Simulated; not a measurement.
## By hand: formation energy of LiNbO2 (P6₃/mmc) from the elements

Subject: the formation energy of LiNbO2 (P6₃/mmc) from the elements. Reaction: Nb (bcc) + Li (bcc) + O2 (gas) → LiNbO2 (P6₃/mmc). A negative value means that the right-hand side lies lower. The value is per atom of the solid.

LiNbO2 (P6₃/mmc), 8 atoms in the cell; this is a cell whose start was taken from, or built on, an entry of a structure database, and that this text hasn't matched to a measured one; spin state with PBE: run without spin. Conventional cell: a = b = 2.9203 Å, c = 10.5314 Å, α = β = 90.00°, γ = 120.00°.

Setting: static, neutral cells (PAW) whose structures rest at the PBE level. The program runs with its default PAW set. Other levels take these structures. The lattices are those relaxed with PBE, so at other levels the solids can be strained, which adds to the spread. A dispersion term (D3(BJ), or D4 for r2SCAN) was computed beside these levels and is taken off wherever the name lacks it. No Hubbard U is applied.

Total energies of the cells in eV, at zero smearing width. They compare only within one column; the weights balance every element.

```tsv
cell	atoms	weight	PBE	PBE+D3(BJ)
LiNbO2 (P6₃/mmc)	8	+1	-11792.93269	-11795.44661
Nb (bcc)	1	−2	-4552.28421	-4553.01395
Li (bcc)	1	−2	-204.68678	-204.85535
O2 (gas)	2	−2	-1129.93688	-1129.94420
```

PBE: (-11792.93269) − 2 × (-4552.28421) − 2 × (-204.68678) − 2 × (-1129.93688) = -19.117 eV; dividing by 8 atoms gives -2.39 eV/atom.

PBE+D3(BJ): (-11795.44661) − 2 × (-4553.01395) − 2 × (-204.85535) − 2 × (-1129.94420) = -19.820 eV; dividing by 8 atoms gives -2.48 eV/atom.

What follows from the PBE value: A formula unit of LiNbO2 has 4 atoms, so it forms with -2.3896 × 4 = -9.558 eV, or -922.2 kJ/mol at 96.485 kJ/mol per eV.
